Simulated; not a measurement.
# C on the N site (C_N) in wurtzite AlN

These are PBE, PAW (plane waves to 420 eV) values and carry that method's errors. A supercell of 192 sites (4×2×3 repeats of a cell of 8 atoms) was used; the energies come from a 2×2×1 shifted sampling of its zone. Site at the start: the N site. Energies of charged states are corrected for periodic images (point charge plus alignment at distant sites). Dielectric constants: PBE linear response of the host. Host gap at this level: 4.03 eV. A cell of this size leaves errors of a few tenths of an eV. The semilocal functional narrows the gap, so deep levels can fall outside it. Spin–orbit coupling is left out. Each state is the lowest found from its start.

Formation energies E_f are given with the Fermi level at the valence-band maximum. Chemical conditions: Al-rich (Δμ(N) = -2.74 eV, Δμ(C) = -0.21 eV, bounded by Al4C3 (R-3m); only phases computed here count, gases as isolated molecules at 0 K). Reference phases: C: graphite, N: N2 molecule in a box.

Charges with a result: +1, 0, −1. Others weren't obtained, and one of them could lie lower, also by skipping a charge.

```tsv
charge	moment (μB)	largest move off a lattice site (Å)	image correction with alignment (eV)	E_f, Al-rich (eV)	above the lowest spin state (eV)
+1	2.0	0.14	0.16	2.17	0.00
+1	not spin-polarised	0.14	0.14	2.35	0.18
0	1.0	0.08	0.00	2.27	0.00
−1	not spin-polarised	0.07	0.18	3.19	0.00
```

Transition levels above the valence-band maximum: ε(+1/0) = 0.10 eV; ε(0/−1) = 0.92 eV. On the lower envelope of the bound states, inside the gap: (+1/0) at 0.10 eV; (0/−1) at 0.92 eV.

Flagged in the runs: a host whose relaxation on this sampling wasn't shown to rest.
